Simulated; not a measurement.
Response to strain in AlN

The parent structure is AlN in the zinc blende structure (space group F-43m, No. 216; a = 4.403 Å). Axes: x, y, z lie along the cube axes.

Strains are applied to the cell and any free atomic positions relax; under stress the whole cell relaxes.

Method: Kohn–Sham DFT with the PBE functional, run with PAW and 420 eV plane waves, no spin-orbit coupling.

Candidates:
(a) tensor shear ε_yz = +3.77 %
(b) isotropic strain −1.26 %
(c) uniaxial stress, 8 GPa compression along z

Notes on the quantities. energy relative to the base: free energy F.

### Question
Order them by energy relative to the base, lowest first.

### Answer
(b) isotropic strain −1.26 % (+9.5 meV/atom), (c) uniaxial stress, 8 GPa compression along z (+17 meV/atom), (a) tensor shear ε_yz = +3.77 % (+34 meV/atom)

Beyond what the load breaks, stability against distortions was not tested. This is not the structure that AlN has at room temperature and ambient pressure.
